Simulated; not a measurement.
How far PBE and r2SCAN part for GeO2, biaxial strain −2.06 %, plane normal [001], relaxed out of plane

Take GeO2 in the rutile structure (space group P4_2/mnm, No. 136; a = 4.4875 Å, c = 2.9050 Å) as the base. Axes: x, y, z lie along a, b, c of the conventional cell.

(Cell as relaxed with PBE.)

Levels (PAW): PBE (420 eV, without spin-orbit coupling); r2SCAN (500 eV, without spin-orbit coupling).

Each level relaxes its own structure.

```json
[
 {"base": "volume per atom", "PBE": "9.75 Å³", "r2SCAN": "9.31 Å³"},
 {"base": "lattice parameter a", "PBE": "8.480 bohr", "r2SCAN": "8.335 bohr"},
 {"base": "band gap", "PBE": "1.23 eV", "r2SCAN": "2.51 eV"}
]
```

Modification: biaxial strain −2.06 %, plane normal [001], relaxed out of plane (Cartesian); in-plane vectors clamped, the third vector and the atoms free.

| quantity | PBE | r2SCAN |
|---|---|---|
| pressure (mean of the normal stresses, compression positive) | 4.80 GPa | 6.23 GPa |
| out-of-plane strain | +1.36 % | +1.38 % |
| band gap | 1.40 eV | 2.76 eV |
| shift of the gap caused by the change | +0.18 eV | +0.25 eV |
| valence-band top at Γ (three highest levels, from the VBM) | 0.00, -0.77, -0.77 eV | 0.00, -0.80, -0.80 eV |

PBE's pressure lies 1.423 GPa below r2SCAN's; PBE's band gap lies 1.36 eV below r2SCAN's; PBE's shift of the gap caused by the change lies 0.07 eV below r2SCAN's. Neither level is exact; r2SCAN is the comparison here, not a measurement.

No phonon test of stability was made.
